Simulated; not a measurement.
Starting structure for the (110) surface of silicon (H on every dangling bond; a constructed slab, bottom: 2 Si).

```xyz
16
Lattice="3.8679 0.0000 0.0000 0.0000 5.4700 0.0000 0.0000 0.0000 31.5000" Properties=species:S:1:pos:R:3 pbc="T T T"
Si     1.9339     2.7350    10.9152
Si     0.0000     1.3675    10.9152
Si     0.0000     0.0000    12.8491
Si     1.9339     4.1025    12.8491
Si     1.9339     2.7350    14.7830
Si     0.0000     1.3675    14.7830
Si     0.0000     0.0000    16.7170
Si     1.9339     4.1025    16.7170
Si     1.9339     2.7350    18.6509
Si     0.0000     1.3675    18.6509
Si     0.0000     0.0000    20.5848
Si     1.9339     4.1025    20.5848
H      2.1024     3.2227     9.5708
H      0.1215     0.8941     9.5606
H      0.1684     0.4877    21.9292
H      2.0555     3.6291    21.9394
```

Method: PBE (plane waves to 420 eV, PAW).

Set-up: 16 atoms, H4Si12, 12.4 Å thick at the start with caps and adatoms (thin: gaps and levels are the slab's own); mesh 6x4x1; 0.025 eV smearing; dipole correction on; all atoms relaxed; start symmetry kept, larger cells not searched; no spin, no spin-orbit, no U.

Task: Which atoms move most when this structure relaxes, how far, and what energy is gained?

Result: the energy falls by 0.65 eV. Moves over a fifth of the largest (Å, atoms counted from 1):

```
atom     Δx     Δy     Δz
----  -----  -----  -----
H13   -0.13   0.37   0.14
H14   -0.09  -0.38   0.15
H15   -0.13   0.37  -0.14
H16   -0.09  -0.38  -0.15
```

Path of the relaxation:

```tsv
step	E − E_final (eV)	largest force component (eV/Å)
1	0.654	1.272
2	0.127	0.300
3	0.011	0.232
4	0.000	0.019
5	0.000	0.019
```
